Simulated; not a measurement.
## MnSi under a change: pressure 9 GPa

The reference is MnSi (space group P2_13, No. 198; a = 4.560 Å; ferromagnetic).

One thing is altered: cell and atoms relaxed at a pressure of 9 GPa.

Method: DFT with r2SCAN, PAW potentials and a 500 eV plane-wave cutoff, scalar-relativistic without spin-orbit coupling, earlier PAW set. Settings: 10×10×10 k-points, 0.05 eV Fermi–Dirac smearing.

| quantity | base | changed | shift |
|---|---|---|---|
| density | 5.81 g/cm³ | 6.08 g/cm³ | +0.262 g/cm³ |
| lattice parameter a | 4.560 Å | 4.494 Å | -0.0665 Å |
| shortest interatomic distance | 2.321 Å | 2.292 Å | -0.029 Å |
| enthalpy H = E + PV relative to the base's energy | – | +0.65 eV/atom | – |
| band gap | zero | zero | – |
| magnetic state | ferromagnetic | ferromagnetic | – |
| largest site moment | 2.19 μB | 2.11 μB | -0.08 μB |

The magnetic state is the one reached from the starting moments; real MnSi is a weak itinerant helimagnet whose moment r2SCAN greatly overestimates, and it loses its long-range magnetic order well below 9 GPa. Load acts through the strain it causes; cell and atoms are relaxed under it. Stability against distortions was not tested. Competing high-pressure phases were not computed.
